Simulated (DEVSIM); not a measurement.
System: Au/ZrO2/SiO2/n-Si capacitor, at 300 K.

```csv
layer (left to right),material,thickness (nm),Nd (cm⁻³)
1,ZrO2,27.0,-
2,SiO2,1.30,-
3,Si,1200,2.3e17
```

Metal gate on the left, work function 5.1 eV. Fixed charge at the semiconductor interface 0 cm⁻² (in units of +e); no interface traps.

The device is made up for the run: typed textbook-type constants, with dimensions and the other settings drawn at random. Values at 300 K.

| parameter | ZrO2 | SiO2 | Si |
|---|---|---|---|
| gap (eV) | 5.7 | 9 | 1.124 |
| affinity (eV) | 2.6 | 0.9 | 4.05 |
| permittivity | 25 | 3.9 | 11.7 |
| Nc (cm⁻³) | - | - | 2.86e19 |
| Nv (cm⁻³) | - | - | 3.1e19 |

DEVSIM, 1D Poisson equation in equilibrium, Boltzmann statistics, complete ionisation; no quantum confinement or tunnelling. Metal contacts follow the ideal Schottky-Mott rule: no Fermi-level pinning, no interface dipoles.

**Question.** Tabulate band edges, carrier densities and field at 0.2 V on the gate.

**Answer.** Energies count from the Fermi level of the right contact; mesh points crowd at the junctions.

```json
[
 {"x (μm)": "0.000", "Ec (eV)": "2.300", "Ev (eV)": "-3.400", "n (cm⁻³)": "< 1e2", "p (cm⁻³)": "< 1e2", "field (V/cm)": "-80000"},
 {"x (μm)": "0.001486", "Ec (eV)": "2.288", "Ev (eV)": "-3.412", "n (cm⁻³)": "< 1e2", "p (cm⁻³)": "< 1e2", "field (V/cm)": "-80000"},
 {"x (μm)": "0.004706", "Ec (eV)": "2.262", "Ev (eV)": "-3.438", "n (cm⁻³)": "< 1e2", "p (cm⁻³)": "< 1e2", "field (V/cm)": "-80000"},
 {"x (μm)": "0.01168", "Ec (eV)": "2.206", "Ev (eV)": "-3.494", "n (cm⁻³)": "< 1e2", "p (cm⁻³)": "< 1e2", "field (V/cm)": "-80000"},
 {"x (μm)": "0.02206", "Ec (eV)": "2.123", "Ev (eV)": "-3.578", "n (cm⁻³)": "< 1e2", "p (cm⁻³)": "< 1e2", "field (V/cm)": "-80000"},
 {"x (μm)": "0.02541", "Ec (eV)": "2.095", "Ev (eV)": "-3.604", "n (cm⁻³)": "< 1e2", "p (cm⁻³)": "< 1e2", "field (V/cm)": "-80000"},
 {"x (μm)": "0.02695", "Ec (eV)": "2.083", "Ev (eV)": "-3.617", "n (cm⁻³)": "< 1e2", "p (cm⁻³)": "< 1e2", "field (V/cm)": "-80000"},
 {"x (μm)": "0.02787", "Ec (eV)": "3.738", "Ev (eV)": "-5.262", "n (cm⁻³)": "< 1e2", "p (cm⁻³)": "< 1e2", "field (V/cm)": "-520000"},
 {"x (μm)": "0.02888", "Ec (eV)": "0.556", "Ev (eV)": "-0.568", "n (cm⁻³)": "1.3e10", "p (cm⁻³)": "8.9e9", "field (V/cm)": "-170000"},
 {"x (μm)": "0.03120", "Ec (eV)": "0.518", "Ev (eV)": "-0.606", "n (cm⁻³)": "5.8e10", "p (cm⁻³)": "2.0e9", "field (V/cm)": "-160000"},
 {"x (μm)": "0.03661", "Ec (eV)": "0.435", "Ev (eV)": "-0.689", "n (cm⁻³)": "1.4e12", "p (cm⁻³)": "8.4e7", "field (V/cm)": "-140000"},
 {"x (μm)": "0.05606", "Ec (eV)": "0.226", "Ev (eV)": "-0.898", "n (cm⁻³)": "4.6e15", "p (cm⁻³)": "25000", "field (V/cm)": "-73000"},
 {"x (μm)": "0.09453", "Ec (eV)": "0.127", "Ev (eV)": "-0.997", "n (cm⁻³)": "2.1e17", "p (cm⁻³)": "550", "field (V/cm)": "-2400"},
 {"x (μm)": "0.1842", "Ec (eV)": "0.125", "Ev (eV)": "-0.999", "n (cm⁻³)": "2.3e17", "p (cm⁻³)": "510", "field (V/cm)": "≈ 0"},
 {"x (μm)": "0.5233", "Ec (eV)": "0.125", "Ev (eV)": "-0.999", "n (cm⁻³)": "2.3e17", "p (cm⁻³)": "510", "field (V/cm)": "≈ 0"},
 {"x (μm)": "0.9134", "Ec (eV)": "0.125", "Ev (eV)": "-0.999", "n (cm⁻³)": "2.3e17", "p (cm⁻³)": "510", "field (V/cm)": "≈ 0"},
 {"x (μm)": "1.094", "Ec (eV)": "0.125", "Ev (eV)": "-0.999", "n (cm⁻³)": "2.3e17", "p (cm⁻³)": "510", "field (V/cm)": "≈ 0"},
 {"x (μm)": "1.171", "Ec (eV)": "0.125", "Ev (eV)": "-0.999", "n (cm⁻³)": "2.3e17", "p (cm⁻³)": "510", "field (V/cm)": "≈ 0"},
 {"x (μm)": "1.210", "Ec (eV)": "0.125", "Ev (eV)": "-0.999", "n (cm⁻³)": "2.3e17", "p (cm⁻³)": "510", "field (V/cm)": "≈ 0"},
 {"x (μm)": "1.221", "Ec (eV)": "0.125", "Ev (eV)": "-0.999", "n (cm⁻³)": "2.3e17", "p (cm⁻³)": "510", "field (V/cm)": "≈ 0"},
 {"x (μm)": "1.226", "Ec (eV)": "0.125", "Ev (eV)": "-0.999", "n (cm⁻³)": "2.3e17", "p (cm⁻³)": "510", "field (V/cm)": "≈ 0"},
 {"x (μm)": "1.228", "Ec (eV)": "0.125", "Ev (eV)": "-0.999", "n (cm⁻³)": "2.3e17", "p (cm⁻³)": "510", "field (V/cm)": "≈ 0"}
]
```
